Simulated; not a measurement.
## WN, response to strain

Start from WN (space group P-6m2, No. 187; a = 2.8417 Å, c = 2.8776 Å; relaxed with 0.1 eV smearing). Axes: x lies along a and z along c of the hexagonal cell.

Strains are applied to the cell and any free atomic positions relax; under biaxial strain the out-of-plane vector relaxes too.

Level of theory: PBEsol, no spin-orbit coupling.

Notes on the quantities. pressure: mean of the normal stresses, compression positive; energy relative to the base: free energy F.

```json
[
 {"case": "base", "shortest interatomic distance": "4.124 bohr", "pressure": "0.0 GPa", "energy relative to the base": "0 meV/atom"},
 {"case": "biaxial strain +0.98 %, plane normal [001], relaxed out of plane", "shortest interatomic distance": "4.134 bohr", "pressure": "-4.3 GPa", "energy relative to the base": "–"},
 {"case": "biaxial strain +2.11 %, plane normal [001], relaxed out of plane", "shortest interatomic distance": "[?]", "pressure": "-8.8 GPa", "energy relative to the base": "–"},
 {"case": "isotropic strain −4.82 %", "shortest interatomic distance": "3.925 bohr", "pressure": "83.3 GPa", "energy relative to the base": "+0.315 eV/atom"},
 {"case": "isotropic strain +3.65 %", "shortest interatomic distance": "4.274 bohr", "pressure": "-34.2 GPa", "energy relative to the base": "+135 meV/atom"},
 {"case": "isotropic strain +5.01 %", "shortest interatomic distance": "4.330 bohr", "pressure": "-42.7 GPa", "energy relative to the base": "+0.243 eV/atom"},
 {"case": "uniaxial strain ε_yy = +1.42 %", "shortest interatomic distance": "4.134 bohr", "pressure": "[?]", "energy relative to the base": "+4.2 meV/atom"},
 {"case": "uniaxial strain ε_zz = −0.59 %", "shortest interatomic distance": "4.113 bohr", "pressure": "[?]", "energy relative to the base": "+0.8 meV/atom"},
 {"case": "tensor shear ε_yz = +0.65 %", "shortest interatomic distance": "4.097 bohr", "pressure": "0.1 GPa", "energy relative to the base": "+0.7 meV/atom"},
 {"case": "tensor shear ε_xy = +1.19 %", "shortest interatomic distance": "4.108 bohr", "pressure": "0.2 GPa", "energy relative to the base": "+4.2 meV/atom"}
]
```

### Question
Complete the table.

### Answer

- biaxial strain +2.11 %, plane normal [001], relaxed out of plane, shortest interatomic distance: 4.146 bohr
- uniaxial strain ε_yy = +1.42 %, pressure: -5.3 GPa
- uniaxial strain ε_zz = −0.59 %, pressure: 2.6 GPa

Stability against distortions was not tested. All final runs are without spin polarisation. An odd electron count without spin: WN.
